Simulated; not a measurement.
# Unnamed-code run on CsPbI₃ (Pm-3m, 5 atoms in the cell): self-consistent single point

Method: PBE, PAW files (plane waves; the unnamed code).

The input file:

Unnamed-code input:
```yaml
# CsPbI3
crystal:
  lattice:
    - [6.37930700, 0.00000000, 0.00000000]
    - [0.00000000, 6.37930700, 0.00000000]
    - [0.00000000, 0.00000000, 6.37930700]
  atoms:
    - { symbol: Cs, position: [0.50000000, 0.50000000, 0.50000000] }
    - { symbol: Pb, position: [0.00000000, 0.00000000, 0.00000000] }
    - { symbol: I, position: [0.00000000, 0.00000000, 0.50000000] }
    - { symbol: I, position: [0.50000000, 0.00000000, 0.00000000] }
    - { symbol: I, position: [0.00000000, 0.50000000, 0.00000000] }
kpoints:
  mp_grid: { grid: [4, 4, 4] }
hamiltonian:
  xc: pbe
  pseudopotentials: { paw: { folder: ./paw }, kind: paw }
scf:
  occupations: { method: fixed }
output:
  forces: true
  eigenvalues: true
  stress: true
```

The program printed (abridged):

```
WARN basis.ecutwfc = 420 eV, the default
WARN dft: RAYON_NUM_THREADS=1 ignored (pool sized by the plan → 1); use --threads N
Pseudopotentials: kind: paw
Pseudopotential: Cs, paw, valence charge 9
Pseudopotential: Pb, paw, valence charge 14
Pseudopotential: I, paw, valence charge 17
Crystal: 5 atoms, lattice volume = 259.609 Å³
Basis set: ecut = 420 eV, 5041 PW (Γ), exchange–correlation on 90×90×90 points (8 copies of the dense FFT grid, shifted against one another)
Bands: 45, of which v1, the nominal top of the filled ones, is band 37 counted from 1 (36 counted from 0)
Symmetry: 48 space group operations
Space group: Pm-3m (ITA 221), of the structure as read, at distance tolerance 6.4e-5 Å
k-points: 10 of 64
Initial density: superposition of atomic densities (chi_scale 0.1, normalization cell, long waves kept (reshape's long-wave potential 0.01 eV rms))
Initial wavefunctions: pseudopotential atomic-orbital guess
Eigensolver: davidson
Functional: x = pbe(κ = 0.804, μ = 0.2195149727645171), c = pbe(β = 0.06672455060314922)
SCF iter   1: F=—  HF=-40125.044204 eV  |F-HF|=—  |Δ(HF+E_count)|=         —  Δρ=1.87e-2  dr2=2.53e0  ethr=3.10e-3  ⟨swp⟩=5.5  Hψ=1577  notcnv=0  defer=51
all-band conjugate gradients solve this SCF's bands
preconditioner: auto → Resta (q_TF=auto, 2.213 Å⁻¹)
SCF iter   2: F=—  HF=-40124.202862 eV  |F-HF|=—  |Δ(HF+E_count)|=   8.41e-1  Δρ=9.45e-3  dr2=8.20e-1  ethr=3.10e-3  ⟨swp⟩=3.0  Hψ=619  notcnv=0  defer=49
SCF iter   3: F=—  HF=-40123.845308 eV  |F-HF|=—  |Δ(HF+E_count)|=   3.58e-1  Δρ=2.48e-3  dr2=2.95e-2  ethr=1.11e-3  ⟨swp⟩=4.1  Hψ=810  notcnv=0  defer=54
SCF iter   4: F=—  HF=-40123.837323 eV  |F-HF|=—  |Δ(HF+E_count)|=   7.99e-3  Δρ=1.02e-3  dr2=4.85e-3  ethr=3.98e-5  ⟨swp⟩=2.7  Hψ=948  notcnv=0  defer=58
SCF iter   5: F=—  HF=-40123.837352 eV  |F-HF|=—  |Δ(HF+E_count)|=   2.91e-5  Δρ=1.96e-4  dr2=1.81e-4  ethr=6.55e-6  ⟨swp⟩=3.5  Hψ=787  notcnv=0  defer=58
SCF iter   6: F=—  HF=-40123.837544 eV  |F-HF|=—  |Δ(HF+E_count)|=   1.92e-4  Δρ=4.70e-5  dr2=9.16e-6  ethr=2.45e-7  ⟨swp⟩=2.0  Hψ=572  notcnv=0  defer=58
SCF iter   7: F=—  HF=-40123.837521 eV  |F-HF|=—  |Δ(HF+E_count)|=   2.28e-5  Δρ=1.05e-5  dr2=4.33e-7  ethr=1.24e-8  ⟨swp⟩=2.0  Hψ=669  notcnv=0  defer=56
SCF iter   8: F=-40123.837521 eV  HF=-40123.837521 eV  |F-HF|=7.14e-8  |Δ(HF+E_count)|=   3.92e-7  Δρ=4.11e-6  dr2=5.53e-8  ethr=1.35e-10  ⟨swp⟩=17.4  Hψ=2945  notcnv=0
SCF 1 converged in 8 iterations: F = -40123.837521 eV  dr2 = 5.53e-8
SCF converged after 8 iterations
Free energy (F): -40123.837521 eV
Harris-Foulkes:  -40123.837521 eV  (|F-HF|=7.14e-8)
Internal energy: -40123.837521 eV  (E = F + TS)
E sigma→0 (E₀):  -40123.837521 eV
Fermi energy:    3.786443 eV
--- Per-component energies (eV) ---
  E_band       = -1412.283130
  E_kinetic    = 911.169686
  E_local      = -9685.691117  (includes V_loc(G=0)·N_el)
  E_nonlocal   = 674.520783
  E_hartree    = 4277.882302
  E_xc         = -709.409451
  E_vxc        = -608.662110  (∫ρ·V_xc dr)
  E_paw        = -29802.705993  (= ΣΔE_a)
  E_vpaw       = -1259.362186  (= ΣTr[D̂ρ^β])
  E_aug_tail   = -0.007478  (compensation charges beyond the density's cutoff)
  E_ewald      = -5789.596254
  E_smearing   = -0.000000  (= −TS)
  E_closure    = -0.000000  (closes the sum)
  Σ components = -40123.837521   (vs F -40123.837521, Δ=0.00e0)
--- Forces (eV/Å), atoms counted from 1 ---
  atom   1  Cs     0.00000000     0.00000000     0.00000000
   [... zero for the other atoms too ...]
  max |Σ_I F_I| component: 4.27e-29 eV/Å
--- Stress (GPa, compression-positive) ---
        0.204773       0.000000      -0.000000
        0.000000       0.204773       0.000000
        0.000000      -0.000000       0.204773
  P = ⅓ Tr σ = 0.2048 GPa (2.048 kbar)
  The stress holds the Pulay correction. Without it, at fixed plane waves, as pw.x and ABINIT print it: P = 0.1962 GPa
--- Band table (eV; the first three rows and the last of 10) ---
  k-point 0: bands = ["-40.2465", "-40.2464", "-40.2464", "-40.2112", "-40.2112", "-40.2112", "-40.2109", "-40.2109", "-40.2109", "-40.1182", "-40.1182", "-40.1182", "-40.1178", "-40.1178", "-40.1176", "-17.6084", "-12.8964", "-12.8964", "-12.8440", [...]
  k-point 1: bands = ["-40.2465", "-40.2464", "-40.2464", "-40.2112", "-40.2112", "-40.2112", "-40.2109", "-40.2109", "-40.2109", "-40.1182", "-40.1182", "-40.1182", "-40.1178", "-40.1177", "-40.1176", "-17.6083", "-12.8964", "-12.8914", "-12.8442", [...]
  k-point 2: bands = ["-40.2465", "-40.2464", "-40.2464", "-40.2112", "-40.2111", "-40.2111", "-40.2111", "-40.2111", "-40.2109", "-40.1182", "-40.1182", "-40.1182", "-40.1178", "-40.1177", "-40.1177", "-17.6082", "-12.8964", "-12.8863", "-12.8444", [...]
  k-point 9: bands = ["-40.2464", "-40.2464", "-40.2464", "-40.2111", "-40.2111", "-40.2111", "-40.2110", "-40.2110", "-40.2110", "-40.1183", "-40.1182", "-40.1182", "-40.1177", "-40.1177", "-40.1177", "-17.6078", "-12.8810", "-12.8810", "-12.8449", [...]
```

The run converged in 8 iterations.

The starting cell comes from a database of computed structures (which also holds hypothetical and non-ambient phases and stackings), without a prior relaxation at this level. Its lattice was rescaled by a random factor within 2.5 % of one. Spin-orbit coupling is off. The unnamed code's pressure includes its estimate of the finite-basis (Pulay) stress.
